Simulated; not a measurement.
Consider a (110) superlattice of 2 layers of GaAs and 2 of InP (both in the zinc blende type), in-plane lattice that of Ge; the cell holds Ga2As2In2P2; the substrate's cell, relaxed on its own mesh, departs from cubic by 0.3 %.

These are PBE (plane waves to 420 eV, PAW) values and carry that method's errors. Spin–orbit coupling is left out; PBE gaps are too small against experiment. Its k-point mesh 8×6×4, Fermi–Dirac width 0.01 eV.

Predict its period and gap.

period: 8.35 Å
in-plane lattice vector: 4.078 Å
strain of bulk GaAs held on this lattice, in plane and along the normal: +0.37 and +0.09 %, then -0.12 %
strain of bulk InP held on this lattice, in plane and along the normal: -3.23 and -3.50 %, then +2.58 %
PBE gap of the superlattice over the mesh and listed points off it: 0.34 eV
